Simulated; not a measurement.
Effect of uniaxial strain ε_zz = −2.50 % on SrO

The parent structure is SrO in the rock salt structure (space group Fm-3m, No. 225; a = 5.122 Å). Axes: x, y, z lie along the cube axes.

One thing is altered: uniaxial strain ε_zz = −2.50 %, all other strain components held at zero, atoms relaxed at fixed cell.

Calculations: PBEsol, scalar-relativistic without spin-orbit coupling. Settings: 11×11×11 k-points, 0.05 eV Fermi–Dirac smearing.

```csv
quantity,base,changed,shift
volume per atom,16.80 Å³,16.38 Å³,-0.42 Å³
space group,Fm-3m (No. 225),I4/mmm (No. 139),–
shortest interatomic distance,2.561 Å,2.497 Å,-0.064 Å
energy relative to the base (free energy F),0 meV/atom,+6.7 meV/atom,+6.7 meV/atom
"pressure (mean of the normal stresses, compression positive)",0.00 GPa,2.66 GPa,+2.667 GPa
band gap,3.20 eV,3.04 eV,-0.154 eV
gap character,–,"indirect, Γ → M",–
smallest direct gap,3.26 eV,3.17 eV,-0.09 eV
electron mass,"1.2 mₑ along k, 0.39 mₑ across (at X)","1.2 mₑ along k, 0.38 mₑ across (at M)",–
"valence-band top at Γ (three highest levels, from the VBM)","0.00, 0.00, 0.00 eV","0.00, -0.11, -0.11 eV",–
"stress (xx, yy, zz, yz, xz, xy; compression positive)",–,"(1.29, 1.29, 5.41, 0.00, 0.00, 0.00) GPa",–
```

Masses are band curvatures over ±0.01 Å⁻¹ around the edge. Along k means along the line from Γ to the band edge. Whether these cells are dynamically stable was not tested. k-point labels follow each cell's own Brillouin zone.
